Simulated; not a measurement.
**Defect calculation: Al on the Ge site (Al_Ge) in rutile GeO2**

Calculation: PBE, PAW (plane waves to 420 eV). The supercell holds 72 host sites (2×2×3 repeats of the unit cell), with a 2×2×2 shifted k-point sampling for the final energies. Site at the start: the Ge site. The −1 cell carries a point-charge image correction with potential alignment at far atoms. Dielectric constants: PBE linear response of the host. A cell of this size leaves errors of a few tenths of an eV.  Spin–orbit coupling is left out. Each state is the lowest found from its start.

```json
[
 {"charge": "+1*", "moment (μB)": "not spin-polarised", "largest move off a lattice site (Å)": "0.04", "image correction with alignment (eV)": "–"},
 {"charge": "0*", "moment (μB)": "0.9", "largest move off a lattice site (Å)": "0.04", "image correction with alignment (eV)": "–"},
 {"charge": "−1", "moment (μB)": "not spin-polarised", "largest move off a lattice site (Å)": "0.05", "image correction with alignment (eV)": "0.26"}
]
```

* At this level the carrier isn't localised at the defect: at charge +1 holes occupy the valence band; at charge 0 holes occupy the valence band. PBE tends to spread out holes that may in truth localise on oxygen, so this doesn't show that the acceptor is shallow. This cell gives such states no level.

Flagged in the runs: a doubtful potential alignment, a host whose relaxation on this sampling wasn't shown to rest.

All states together cost very roughly 60 core-minutes.
